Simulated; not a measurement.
# ZrO2 (Pca2₁, No. 29)

Computed with PBE (plane waves, PAW).

Settings: plane-wave cutoff 500 eV, 8×8×8 k mesh, Fermi–Dirac smearing 0.05 eV, scalar-relativistic PAW data made under PBE.

Cell (relaxed at this level):

```
CELL_PARAMETERS angstrom
      5.32433     0.00000     0.00000
      0.00000     5.09855     0.00000
      0.00000     0.00000     5.12778
ATOMIC_POSITIONS crystal
  Zr 0.03055 0.73427 0.74997
  Zr 0.96945 0.26573 0.24997
  Zr 0.46945 0.73427 0.24997
  Zr 0.53055 0.26573 0.74997
  O  0.22576 0.46556 0.50151
  O  0.77424 0.53444 0.00151
  O  0.27424 0.46556 0.00151
  O  0.72576 0.53444 0.50151
  O  0.36441 0.93507 0.60453
  O  0.63559 0.06493 0.10453
  O  0.13559 0.93507 0.10453
  O  0.86441 0.06493 0.60453
```

For ZrO2 (Pca2₁, No. 29), the band gap is 3.86 eV (on the SCF k mesh).

Spin–orbit coupling is not included.

Static lattice: no zero-point or thermal effects.

Computing time: around 18 core-minutes (rough).
